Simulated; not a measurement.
Cell and atoms of amorphous Si₆₀P₆O₁₃₅: The frame is taken from the quench, at a set temperature of 300 K (mean kinetic temperature of the stretch 341 K), run with the CHGNet potential and a short-range wall. O atoms were pushed apart under 1.9 Å during the dynamics, to hinder bonds among them. The volume is set by the preparation, not predicted. It is a model cell: composition and starting density were chosen by hand, and all elements were melted together. The stretch lasted under a few ps.

```xyz
201
Lattice="14.4098 0.0000 0.0000 0.0000 14.4098 0.0000 0.0000 0.0000 14.4098" Properties=species:S:1:pos:R:3 pbc="T T T"
Si     5.2539     7.0081     7.7544
Si     6.2387     4.4128     0.8420
Si     9.8843    12.9865     6.9349
Si     4.6776    12.9157     4.4117
Si    12.6311     2.2432     8.5698
Si     6.1440    13.5418    13.8580
Si     5.7872     5.1770     5.2513
Si     2.0994     1.2501     1.6258
Si     0.3875     9.4657     9.5016
Si     5.7646    12.2895     1.9472
Si     3.8075     3.0475    10.1768
Si     7.3087    10.0101     3.3027
Si    12.7725    12.6715     7.8259
Si     5.4134     1.2211     8.7257
Si    13.7883     5.9431     3.2528
Si    13.2231     4.8871    10.1517
Si     4.9497     2.1704     5.8069
Si     6.2873     9.8033     8.3176
Si     9.0794     2.0948     4.9618
Si     8.0631     9.0570     0.3024
Si    11.2098     0.1704     4.4778
Si     5.5793     8.8142    12.9175
Si     3.3082     5.4009     3.6250
Si     7.5850    10.1725    11.0103
Si     3.7222     5.1495     9.3012
Si    13.3346     9.8662     6.8347
Si     1.7874     9.3636     2.7927
Si    14.1781    11.2377     4.1437
Si     9.6947     6.4847    11.8459
Si     8.1678    14.3483     9.1715
Si    11.1814     3.9947    12.1276
Si     8.4557    10.2520     6.1448
Si     8.1651     4.6203     3.5379
Si    10.7249     6.0225     8.9403
Si     7.3228     6.5190    13.4871
Si     1.6903    13.4157    13.9056
Si     8.1862    12.9061    11.9892
Si     3.3205     5.8819     0.8064
Si    14.3713    14.2707     9.5607
Si     1.3927     6.6379    10.3205
Si    11.1546     1.2548    13.0713
Si     2.6136     0.6927     4.7105
Si    10.1777     1.7894    10.3340
Si     4.8088     1.7045     0.0078
Si     9.9464    13.4504    14.3580
Si    10.7687     7.9987     6.4772
Si    10.0266     9.4207    12.4026
Si    14.2292     8.2654     1.1788
Si    14.1004    14.0927     5.2935
Si     1.3451     7.1049     4.9332
Si     3.1533    13.8431     9.4099
Si     1.4444     3.9020     1.9725
Si    12.8983    10.6792    11.8041
Si     2.8663     7.7453    12.7930
Si     3.2304     0.8614    12.0090
Si     4.1003    11.4090    14.0540
Si    13.4844    13.6334    12.4071
Si     3.1915    10.7126     8.7618
Si    10.8250     3.6398     6.7707
Si     4.4660     9.7370     4.0632
P     10.9352     5.6563     4.3499
P      6.7352     0.3478     4.3621
P      3.0352     8.6707     6.6075
P     10.4164    12.8602     2.1764
P      0.0603     8.5502    12.8033
P     12.0911     9.6291     2.5804
O     11.4700     2.8330    13.2395
O      1.6659    14.1988     1.0174
O     13.6158    12.8637     9.1917
O     11.3973    10.1581    12.0467
O      8.0679     6.4954    12.0069
O      0.1517    13.0739    13.5684
O      6.3584     8.1413     8.2557
O      9.3365     2.9636     6.3331
O      2.5497     5.9644     5.0078
O      1.5482    14.1264     9.1715
O      5.9371     9.1353     3.7782
O      1.3884     8.2582     3.8848
O      4.9113     5.5513     3.9335
O      2.7116     2.1307    10.9266
O      9.4427    11.4990     6.5514
O      3.0469     6.4994     2.3958
O     10.2658     3.3013    11.0159
O     13.2906     3.5344     9.2855
O     11.2144    13.2407     7.8643
O     11.2663     1.6705     9.2059
O     12.2460     8.7251     6.4261
O      4.8738     5.3034     0.8805
O      7.9629     0.8949     5.2973
O     11.1704     4.5709     5.4274
O      0.9277     2.4134     1.5716
O      5.8019     7.2023    13.3458
O      8.2857     7.4882     0.0854
O     13.7253     1.1068     8.6729
O      5.6837     1.6441     7.1613
O      2.9703     7.0728    14.2939
O     11.2502    13.9193     2.9973
O      4.9526    13.3512     2.8761
O      9.4729     8.9351     6.4632
O      0.9566     8.0166     9.7274
O     10.1381     0.5928    14.1762
O     12.7891     0.5862     4.9192
O      2.6827     1.1068     3.1399
O      3.4239    12.3117     8.8569
O      5.2345     2.3640     9.8558
O     10.3738    13.6132     5.4908
O     12.8060    12.2580    11.9720
O      4.1791     4.5698    10.7602
O     14.0150     0.0181    11.1180
O      5.4408     6.4864     6.2103
O      6.6827    12.6491     0.6894
O      1.0164     0.6099     5.2146
O     14.2100    12.8944     4.1892
O      8.6012    13.3401    10.4759
O      9.3381     9.7285    13.8073
O      3.4131     9.5128     2.8661
O      3.3818    13.6550     4.9530
O      0.0669     4.6299     2.5876
O     12.2266     5.5930     3.5212
O     13.8684     9.9749    13.0532
O     14.1578     7.6503    14.1127
O     12.6696    10.9606     3.3786
O      4.4265    11.2911     4.7046
O      2.6011    12.0690    14.0059
O     14.3766     6.2069     4.7795
O      7.3178    10.3813     9.4261
O     10.0041    11.7318     3.0080
O      8.4324     3.0083     3.7562
O     12.5343    11.0629     7.5452
O      9.6394     5.3594     3.5361
O      1.5934     8.8611    12.8577
O      2.1250     6.7141    11.7802
O      7.3322    11.5644    11.7928
O     12.4975     0.3015    13.1249
O      3.9518     8.8863     5.3654
O      5.7552     2.9022     0.5401
O     10.4134     7.1435     7.8232
O      4.3806    10.0627    13.2080
O      7.1389    14.0022    12.7169
O      5.6748     0.4184     0.3030
O      4.6791    10.1450     8.8034
O     10.4085     5.3064    12.7077
O      3.8231     7.8428     7.6085
O     12.6352     4.5086    11.6397
O      3.3588     1.8090     0.8105
O      7.0304    10.2890     6.8780
O     10.6232     4.5440     8.1596
O     10.3767     0.7982    11.6287
O     10.5246     1.6598     4.4167
O     13.8718    13.3469     6.7612
O      1.7944    10.4356     9.5119
O      6.6740    11.4341     2.9255
O     10.9043     9.9436     1.7741
O      2.2343     4.6339     0.6529
O     12.0315     2.6267     7.0624
O      6.5628     0.1504     9.0077
O      4.5748    11.3481     1.2567
O      8.2680    10.0110     4.5978
O     13.2348     9.5073     1.4474
O      8.6896    13.8109     7.7270
O      3.2343     3.6730     8.7101
O      6.5655     9.0905    11.5773
O      4.8593    12.7153    13.3663
O      9.1719    13.5304     1.3934
O      4.3455     1.6481    12.8615
O     11.2620    12.6966     0.7956
O      3.3765     1.7747     5.6005
O     13.9491     7.0264     2.1441
O      9.4710    12.7379    12.9680
O      1.2898     8.8731     1.3892
O      7.3211     0.2516     3.0181
O      1.1617    10.7678     3.3465
O     14.1631    10.4567     5.5656
O     12.2500     5.9811     9.3754
O      2.0384     0.1843    12.8242
O      8.0189     9.3668     1.9862
O      2.7711    10.0917     7.2313
O      5.6276     1.5492     4.4274
O      7.1569     4.6208     2.1944
O      1.6795     7.9497     6.4202
O     13.7127    10.2309    10.4729
O      9.1206     9.7090    11.1081
O      2.5431     4.0069     3.2591
O      7.2903     4.9767    14.0922
O      5.1902     3.7590     5.8179
O      0.3186     5.4615    10.2049
O     10.5269     7.8029    12.3047
O      7.4209     5.2798     4.8690
O      9.7767     6.2280    10.1940
O     10.6005     6.9697     5.0799
O      3.6311    14.0603    10.9551
O      3.9977     0.3337     8.4163
O      6.0398    13.6239     5.1910
O      8.6822     1.4641     9.6050
O     13.8961     7.7792    11.6781
O     14.3253     9.3366     7.9666
O      4.1648     8.2146    12.0256
O      6.7010     9.5036    14.0916
O      2.4866     6.1767     9.1871
O     12.2257     8.4464     3.5324
O      5.0585     5.7849     8.7087
```

These are PBE, scalar-relativistic without spin-orbit coupling (plane waves to 420 eV, PAW) values and carry that method's errors. Sampling: the zone centre alone; Fermi-Dirac width 0.02 eV; no spin polarisation.

Q: What static pressure (without the ions' kinetic part) does the frame have on this sampling and cutoff?

A: 1.26 GPa

Q: Which atoms bear the largest forces, and how large is the r.m.s. force component?

A: Si38 (3.66 eV/Å along [0.19, -0.44, 0.88]), P62 (3.64 eV/Å along [0.52, 0.85, -0.14]), Si32 (3.31 eV/Å along [0.90, -0.39, 0.18]), O141 (3.27 eV/Å along [0.97, -0.24, -0.05]), O101 (3.19 eV/Å along [0.32, 0.88, -0.35]), Si14 (3.13 eV/Å along [-0.38, -0.52, -0.77]), Si20 (3.10 eV/Å along [0.64, 0.36, 0.68]), Si1 (3.06 eV/Å along [0.44, 0.64, -0.63]). The r.m.s. component is 0.92 eV/Å.
